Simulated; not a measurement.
Take BN in the zinc blende structure (space group F-43m, No. 216; a = 3.605 Å) as the base. Axes: x, y, z lie along the cube axes.

It is then changed as follows: biaxial strain +4.34 %, plane normal [111], relaxed out of plane (Cartesian); in-plane vectors clamped, the third vector and the atoms free.

Levels (PAW, earlier PAW set): PBEsol (420 eV, without spin-orbit coupling); r2SCAN (500 eV, scalar-relativistic without spin-orbit coupling); HSE06 (420 eV, no spin-orbit coupling); PBEsol+SOC (420 eV, with spin-orbit coupling); HSE06+SOC (420 eV, with spin-orbit coupling).

One geometry, relaxed with PBEsol, under each level:

The valence-band top lists the three highest levels at Γ (Kramers pairs under SOC), from the VBM.

```json
[
 {"level": "PBEsol", "band gap": "4.07 eV", "lowest conduction level above the VBM at special points": "F 4.07 eV; S₂ 6.67 eV; S₀ 6.67 eV; Γ 7.96 eV", "valence-band top at Γ": "0.00, -0.13, -0.13 eV", "hole mass": "–", "pressure": "-25.04 GPa"},
 {"level": "r2SCAN", "band gap": "4.75 eV", "lowest conduction level above the VBM at special points": "F 4.75 eV; S₂ 7.42 eV; S₀ 7.42 eV; Γ 8.72 eV", "valence-band top at Γ": "–", "hole mass": "0.29 mₑ out of plane, 1.3 mₑ in plane (at Γ)", "pressure": "-24.52 GPa"},
 {"level": "HSE06", "band gap": "___", "lowest conduction level above the VBM at special points": "___", "valence-band top at Γ": "–", "hole mass": "–", "pressure": "–"},
 {"level": "PBEsol+SOC", "band gap": "4.07 eV", "lowest conduction level above the VBM at special points": "F 4.07 eV; S₂ 6.67 eV; S₀ 6.67 eV; Γ 7.95 eV", "valence-band top at Γ": "0.00, -0.12, -0.13 eV", "hole mass": "–", "pressure": "-25.04 GPa"},
 {"level": "HSE06+SOC", "band gap": "___", "lowest conduction level above the VBM at special points": "___", "valence-band top at Γ": "___", "hole mass": "–", "pressure": "–"}
]
```

**Question.** Give the withheld HSE06 and HSE06+SOC results.

**Answer.** 
- HSE06, band gap: 5.57 eV
- HSE06, lowest conduction level above the VBM at special points: F 5.57 eV; S₂ 8.31 eV; S₀ 8.31 eV; Γ 9.73 eV
- HSE06+SOC, band gap: 5.57 eV
- HSE06+SOC, lowest conduction level above the VBM at special points: F 5.57 eV; S₂ 8.30 eV; S₀ 8.30 eV; Γ 9.73 eV
- HSE06+SOC, valence-band top at Γ: 0.00, -0.07, -0.09 eV

Single points use the geometry relaxed with PBEsol. Their cutoffs differ, which shifts pressures a little. HSE06 gaps are upper bounds (no full band path). The spin-orbit shifts are approximate. Effective masses come from finite differences of ±0.01 Å⁻¹. No phonon test of stability was made. k-point labels follow each cell's own Brillouin zone.
